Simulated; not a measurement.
Start of a relaxation of fcc Ag (0 0 1) on rock-salt MgO (0 0 1) (film strained to the substrate, faces as cut), prepared with a machine-learned potential:

```
CELL_PARAMETERS angstrom
      3.00777     0.00000     0.00471
      0.00000     3.00777     0.00301
     -0.70421    -1.22272    30.48889
ATOMIC_POSITIONS crystal
  Mg 0.03308 0.05295 0.11434
  Mg 0.52141 0.53159 0.04395
  Mg 0.06357 0.10585 0.25339
  Mg 0.54719 0.57790 0.18377
  Mg 0.09674 0.16355 0.39284
  Mg 0.58054 0.63468 0.32302
  Mg 0.12346 0.22187 0.53374
  Mg 0.61139 0.69262 0.46248
  O  0.53332 0.55338 0.11480
  O  0.02145 0.03300 0.04557
  O  0.56364 0.60614 0.25363
  O  0.04741 0.07825 0.18430
  O  0.59636 0.66354 0.39262
  O  0.08035 0.13482 0.32308
  O  0.62389 0.72090 0.53143
  O  0.11049 0.19266 0.46250
  Ag 0.01497 0.28692 0.68887
  Ag 0.50851 0.76044 0.62427
  Ag 0.03655 0.33970 0.82025
  Ag 0.52377 0.81434 0.75493
  Ag 0.05241 0.36968 0.94963
  Ag 0.54430 0.85656 0.88577
```

These are PBE (plane waves to 420 eV, PAW) values and carry that method's errors. Scalar-relativistic, without spin–orbit coupling; the runs are not spin-polarised. Its k-point mesh 10×10×1, Fermi–Dirac width 0.05 eV.

Held fixed: cell quantities a, b, gamma; free forces relaxed under 0.04 eV/Å.

Q: What does it relax into, and how much energy is released?

A: The energy falls by 0.201 eV, and the end has space group P1.

```
CELL_PARAMETERS angstrom
      3.00755    -0.00033     0.03616
     -0.00038     3.00718     0.05964
     -0.38446    -0.64786    30.01626
ATOMIC_POSITIONS crystal
  Mg 0.05989 0.17442 0.11101
  Mg 0.55970 0.67364 0.03958
  Mg 0.06035 0.17618 0.25272
  Mg 0.56012 0.67528 0.18184
  Mg 0.06088 0.17801 0.39445
  Mg 0.56060 0.67709 0.32358
  Mg 0.06146 0.17987 0.53663
  Mg 0.56119 0.67893 0.46525
  O  0.55988 0.67443 0.11098
  O  0.05959 0.17358 0.04019
  O  0.56035 0.67622 0.25279
  O  0.06012 0.17533 0.18193
  O  0.56085 0.67804 0.39449
  O  0.06058 0.17714 0.32364
  O  0.56161 0.67984 0.53619
  O  0.06115 0.17899 0.46542
  Ag 0.06071 0.17747 0.68857
  Ag 0.56036 0.67708 0.62372
  Ag 0.06130 0.17752 0.82106
  Ag 0.56099 0.67753 0.75511
  Ag 0.06165 0.17743 0.95244
  Ag 0.56147 0.67730 0.88760
```
